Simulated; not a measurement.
Bond-angle distributions (per cent of the angles at each element, bins of 10°) of a relaxed model of amorphous silicon carbide (Si40C24) at 2.71 g/cm³. Level of theory: PBE, scalar-relativistic without spin-orbit coupling (plane waves to 420 eV, PAW).

The cell was made by melting and quenching with the CHGNet potential and then relaxed with DFT. The hot cell started wider than the set density and was brought back towards it in steps. It is the lowest in DFT energy of 2 quenches. It is a model cell: composition and starting density were chosen by hand, and all elements were melted together. No dispersion term was used. A short ab initio anneal came between quench and relaxation. Its density started from a set value of 2.73 and ended at 2.71 g/cm³. The quench (nominally 210 K/ps over its main leg) was far faster than any real one, so the model tends to hold more defects than a real film. A cell of this size samples the disorder only roughly. The volume was free in the relaxation, at fixed shape. Stress components on the final sampling reach 2.9 GPa. On a 2×2×2 Γ-centred mesh force components of up to 0.23 eV/Å stay, since the relaxation ran on one k-point at (1/4, 1/4, 1/4).

Bonds are counted up to Si-Si 2.74 Å, Si-C 2.18 Å, C-C 1.76 Å. The table starts at 50°: a sizeable share of the angles at Si is smaller still and isn't listed, so the Si column adds up to clearly less than 100.

| angle (°) | at Si | at C |
|---|---|---|
| 50-60 | 1 | 0 |
| 60-70 | 2 | 2 |
| 70-80 | 3 | 0 |
| 80-90 | 5 | 12 |
| 90-100 | 15 | 9 |
| 100-110 | 20 | 24 |
| 110-120 | 20 | 28 |
| 120-130 | 11 | 16 |
| 130-140 | 7 | 7 |
| 140-150 | 3 | 2 |
| 150-160 | 1 | 1 |
| 160-170 | 1 | 0 |
| 170-180 | 0 | 0 |

They go with these counts of neighbours within the cut-offs, cation contacts included: Si mean 4.5, most often 4; C mean 3.8, most often 4.
